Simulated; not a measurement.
Starting structure for the (321) surface of fcc Au in its 1x1 cell, outermost plane spacing 0.56 Å in the ideal cut.

```xyz
19
Lattice="5.0915 0.0000 0.0000 -1.6972 6.3502 0.0000 0.0000 0.0000 26.0000" Properties=species:S:1:pos:R:3 pbc="T T T"
Au     0.8486     4.9895     8.0002
Au     3.3943     3.6287     8.5558
Au     0.8486     2.2679     9.1113
Au     3.3943     0.9072     9.6668
Au    -0.8486     5.8967    10.2223
Au     1.6972     4.5359    10.7779
Au    -0.8486     3.1751    11.3334
Au     1.6972     1.8144    11.8889
Au     4.2429     0.4536    12.4445
Au     0.0000     5.4431    13.0000
Au     2.5458     4.0823    13.5555
Au     0.0000     2.7215    14.1111
Au     2.5458     1.3608    14.6666
Au     0.0000     0.0000    15.2221
Au     0.8486     4.9895    15.7777
Au     3.3943     3.6287    16.3332
Au     0.8486     2.2679    16.8887
Au     3.3943     0.9072    17.4442
Au    -0.8486     5.8967    17.9998
```

These are PBE (plane waves to 420 eV, PAW) values and carry that method's errors.

Slab: 19 atoms, 10.0 Å thick at the start (thin: gaps and levels are the slab's own); k 8x6x1, smearing 0.1 eV, dipole-corrected; all atoms relaxed; held to the start's symmetry, so lower structures may exist; no spin, no spin-orbit, no U.

Problem. Which atoms move most when this structure relaxes, how far, and what energy is gained?

Solution. the energy falls by 0.37 eV. Moves over a fifth of the largest (Å, atoms counted from 1):

| atom | Δx | Δy | Δz |
|---|---|---|---|
| Au1 | -0.04 | -0.19 | 0.25 |
| Au19 | 0.04 | 0.19 | -0.25 |
| Au4 | -0.08 | -0.05 | -0.15 |
| Au16 | 0.08 | 0.05 | 0.15 |
| Au3 | -0.08 | -0.10 | -0.04 |
| Au5 | -0.10 | 0.04 | -0.09 |
| Au15 | 0.10 | -0.04 | 0.09 |
| Au17 | 0.08 | 0.10 | 0.04 |
| Au2 | -0.06 | -0.08 | 0.08 |
| Au18 | 0.06 | 0.08 | -0.08 |
| Au6 | 0.01 | 0.03 | 0.10 |
| Au14 | -0.01 | -0.03 | -0.10 |

Path of the relaxation:

| step | E − E_final (eV) | largest force component (eV/Å) |
|---|---|---|
| 1 | 0.371 | 0.759 |
| 2 | 0.052 | 0.195 |
| 3 | 0.008 | 0.094 |
| 4 | 0.000 | 0.015 |
| 5 | 0.000 | 0.015 |
